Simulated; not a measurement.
Start of a relaxation of a bare Re wire along [11-20], 19 atoms a period:

```
CELL_PARAMETERS angstrom
     21.00000     0.00000     0.00000
      0.00000    20.00000     0.00000
      0.00000     0.00000     2.77000
ATOMIC_POSITIONS crystal
  Re 0.27153 0.50000 0.00000
  Re 0.34769 0.38800 0.00000
  Re 0.34769 0.61200 0.00000
  Re 0.38577 0.27600 0.50000
  Re 0.38577 0.50000 0.50000
  Re 0.38577 0.72400 0.50000
  Re 0.46192 0.38800 0.50000
  Re 0.46192 0.61200 0.50000
  Re 0.50000 0.27600 0.00000
  Re 0.50000 0.50000 0.00000
  Re 0.50000 0.72400 0.00000
  Re 0.57616 0.38800 0.00000
  Re 0.57616 0.61200 0.00000
  Re 0.61423 0.27600 0.50000
  Re 0.61423 0.50000 0.50000
  Re 0.61423 0.72400 0.50000
  Re 0.69039 0.38800 0.50000
  Re 0.69039 0.61200 0.50000
  Re 0.72847 0.50000 0.00000
```

Calculation: PBE (plane waves to 420 eV, PAW). Mesh 1×1×22. No spin polarisation, so a magnetic state wasn't tested. Periodic along z alone, with about 11 Å of vacuum beside it. An idealised model, cut from the bulk lattice. Values not marked SOC lack spin–orbit coupling. Fermi–Dirac width 0.05 eV. Atoms and the period are free.

Q: What does it relax into, and how much energy is released?

A: The free energy falls by 1.903 eV a period.

```
CELL_PARAMETERS angstrom
     21.00000     0.00000     0.00000
      0.00000    20.00000     0.00000
      0.00000     0.00000     2.70817
ATOMIC_POSITIONS crystal
  Re 0.27879 0.50000 0.00000
  Re 0.34470 0.39148 0.00000
  Re 0.34470 0.60852 0.00000
  Re 0.38911 0.28409 0.50000
  Re 0.38796 0.50000 0.50000
  Re 0.38911 0.71591 0.50000
  Re 0.45868 0.38671 0.50000
  Re 0.45868 0.61329 0.50000
  Re 0.50185 0.28178 0.00000
  Re 0.50012 0.50000 0.00000
  Re 0.50185 0.71822 0.00000
  Re 0.57375 0.38958 0.00000
  Re 0.57375 0.61042 0.00000
  Re 0.61529 0.28568 0.50000
  Re 0.61782 0.50000 0.50000
  Re 0.61529 0.71432 0.50000
  Re 0.68741 0.39047 0.50000
  Re 0.68741 0.60953 0.50000
  Re 0.72605 0.50000 0.00000
```
